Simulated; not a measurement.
Cr under a change: ↑↓ start, q = (0, 0, 1/2), 2 atoms

Take Cr in the bcc (W type) structure (space group Im-3m, No. 229; a = 2.814 Å) as the base.

The change: the moments start antiparallel in the pattern ↑↓ in a 2-atom cell (cell doubled with q = (0, 0, 1/2) in the reciprocal basis of the base), and the cell is relaxed again.

Calculations: Kohn–Sham DFT with the PBEsol functional, run with PAW and 420 eV plane waves, scalar-relativistic without spin-orbit coupling. k-mesh 23×23×23 (Γ-centred); smearing 0.05 eV (Fermi–Dirac).

```json
[
 {"quantity": "volume per atom", "base": "11.14 Å³", "changed": "11.15 Å³", "shift": "0.00 Å³"},
 {"quantity": "lattice parameter a", "base": "2.814 Å", "changed": "2.814 Å", "shift": "0.000 Å"},
 {"quantity": "space group (of the atoms, moments ignored)", "base": "Im-3m (No. 229)", "changed": "Im-3m (No. 229)", "shift": "–"},
 {"quantity": "shortest interatomic distance", "base": "2.437 Å", "changed": "2.437 Å", "shift": "0.000 Å"},
 {"quantity": "energy relative to the base (σ→0) (to 0.01 eV only: unlike meshes or grids)", "base": "0.00 eV/atom", "changed": "0.00 eV/atom", "shift": "0.00 eV/atom"},
 {"quantity": "band gap", "base": "zero", "changed": "zero", "shift": "–"}
]
```

Final structure:

```yaml
crystal:
  lattice:
    - [-1.40715, 1.40715, 1.40715]
    - [1.40715, -1.40715, 1.40715]
    - [1.40715, 1.40715, -1.40715]
  atoms:
    - { symbol: Cr, position: [0.00000, 0.00000, 0.00000] }
```

Cost of the whole job for the changed cell (relaxation, final SCF and bands): about 4 core-minutes (a rough figure).

No symmetry-breaking start was tried, so stability is untested. The starting moments died away in both runs (the base was started ferromagnetic), so both columns describe non-magnetic Cr, and the final structure is given in the one-atom cell. The pattern tried alternates (110) planes. It is not the order of real Cr, a spin-density wave close to antiparallel corner and body-centre moments, which was not tried here; a magnetic solution may still exist.
